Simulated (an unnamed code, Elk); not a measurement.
An Elk input for a self-consistent single point of Yb (Fm-3m, 1 atom in the cell) (DFT, PBE, all-electron FP-LAPW, Elk's shipped species files, APW+lo basis with extra local orbitals):

```
tasks
  0

xctype
  20

rgkmax
  7.5

gmaxvr
  16.0

nxlo
  2

lorbcnd
  .true.

lmaxi
  2

stype
  0

swidth
  0.00999582

maxscl
  100

avec
    0.0000000000    5.0957731067    5.0957731067
    5.0957731067    0.0000000000    5.0957731067
    5.0957731067    5.0957731067    0.0000000000

sppath
  './'

atoms
  1
  'Yb.in'
  1
  0.0000000000  0.0000000000  0.0000000000    0.0 0.0 0.0

ngridk
  14 14 14
```

### Question
Give the unnamed-code input for the same structure, mesh, smearing and functional.

### Answer
This is the input that was run; spellings and numerical settings could be chosen otherwise.

Unnamed-code input:
```yaml
# Yb
crystal:
  lattice:
    - [0.000000, 2.696567, 2.696567]
    - [2.696567, 0.000000, 2.696567]
    - [2.696567, 2.696567, 0.000000]
  atoms:
    - { symbol: Yb, position: [0.000000, 0.000000, 0.000000] }
kpoints:
  mp_grid: { grid: [14, 14, 14] }
hamiltonian:
  xc: pbe
  pseudopotentials: { paw: { folder: ./paw }, kind: paw }
scf:
  occupations: { method: gaussian, width: 0.272 }
output:
  forces: true
  eigenvalues: true
  stress: true
```

Basis, cutoffs, solver keys and any potentials are the target program's own. This input uses DFT, PBE, plane waves, PAW files.

The starting cell comes from a database of computed structures (which also holds hypothetical and non-ambient phases and stackings), without a prior relaxation at this level. Its lattice was rescaled by a random factor within 2.5 % of one. For this run, on top of that: lattice scaled by 0.98.
